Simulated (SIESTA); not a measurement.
Band structure of a (100) slab of Au (cut from a parent of space group no. 225; 4 atoms in the cell).

```xyz
4
Lattice="2.9690 0.0000 0.0000 -2.9690 2.9690 0.0000 0.0000 0.0000 22.2569" Properties=species:S:1:pos:R:3 pbc="T T T"
Au     0.0000     0.0000    10.0856
Au     1.4845     1.4845     8.0000
Au     0.0000     0.0000    14.2569
Au     1.4845     1.4845    12.1713
```

Method: GGA PBE, numerical atomic orbitals TZP, PseudoDojo PBE standard norm-conserving potentials (rewritten from UPF to PSML) run with SIESTA 5.4.2.

Settings: XC.functional = GGA; XC.authors = PBE; potentials = PseudoDojo PBE standard; PAO.BasisSize = TZP; PAO.EnergyShift = 0.01 Ry; MeshCutoff = 300 Ry; kgrid.MonkhorstPack = 10 10 1; OccupationFunction = MP; OccupationMPOrder = 0; ElectronicTemperature = 136 meV; MaxSCFIterations = 150; SCF.Mixer.Method = Pulay; SCF.Mixer.Weight = 0.1; SCF.Mixer.History = 8.

The starting cell comes from a database of computed structures (which also holds hypothetical and non-ambient phases and stackings), without a prior relaxation at this level. The slab is cut from that crystal, and its faces are unrelaxed. Its lattice was rescaled in the plane by a random factor within 2.5 % of one. Spin-orbit coupling is off. Values carry the incompleteness of an atom-centred basis.

Levels in eV from the Fermi level, bands 35 to 40:
```csv
point,35,36,37,38,39,40
M,-1.42,-1.42,2.21,2.21,4.43,4.43
Γ,-2.45,-2.11,-1.99,-1.89,-1.89,-0.22
X,-2.09,-2.09,-0.30,-0.30,0.11,0.11
```

Bands cross the Fermi level along this path, so the cell is metallic at this level.

Higher empty bands are left out: an atom-centred basis made for the valence describes them poorly.
